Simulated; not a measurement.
**A computed series for Si: response to strain**

Start from Si in the diamond structure (space group Fd-3m, No. 227; a = 5.470 Å). Axes: x, y, z lie along the cube axes.

Strains are applied to the cell and any free atomic positions relax; under biaxial strain the out-of-plane vector relaxes too.

Method: PBE, without spin-orbit coupling.

Candidates:
(a) biaxial strain +2.00 %, plane normal [001], relaxed out of plane
(b) biaxial strain −1.00 %, plane normal [001], relaxed out of plane
(c) biaxial strain −2.50 %, plane normal [001], relaxed out of plane

Notes on the quantities. in-plane stress: mean in-plane stress (compression positive).

Question: Order them by in-plane stress, lowest first.

Answer: (a) biaxial strain +2.00 %, plane normal [001], relaxed out of plane (-3.1 GPa), (b) biaxial strain −1.00 %, plane normal [001], relaxed out of plane (+1.7 GPa), (c) biaxial strain −2.50 %, plane normal [001], relaxed out of plane (+4.5 GPa)

Whether these cells are dynamically stable was not tested.
